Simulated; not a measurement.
Base system: SrO in the rock salt structure (space group Fm-3m, No. 225; a = 5.1950 Å). Axes: x, y, z lie along the cube axes.

The values are results of Kohn–Sham DFT with the PBE functional, run with PAW and 420 eV plane waves, no spin-orbit coupling, not measurements.

Free-standing slabs (2 atom(s) a layer) normal to the z axis with 15 Å of vacuum; in-plane cell held at bulk.

One change was made to it. Results:

```json
[
 {"quantity": "gap character", "base": "–", "after": "direct at Γ"},
 {"quantity": "band gap", "base": "3.33 eV", "after": "2.50 eV"},
 {"quantity": "excess energy per area of both faces (slab less bulk energy over the cell's area: twice a surface energy)", "base": "–", "after": "1.01 J/m²"},
 {"quantity": "shortest interatomic distance", "base": "2.598 Å", "after": "2.500 Å"}
]
```

### Question
Which change produced these results?
(A) 3 layers
(B) 7 layers
(C) 4 layers
(D) 2 layers

### Answer
B, 7 layers. For comparison, the band gap in the other runs: 4 layers gives 2.42 eV; 3 layers gives 2.36 eV; 2 layers gives 2.14 eV.

Slab and bulk use different k-meshes, which limits the precision of the excess energy. Stability against distortions was not tested. Labels are those of the standard path for the cell's own space group.
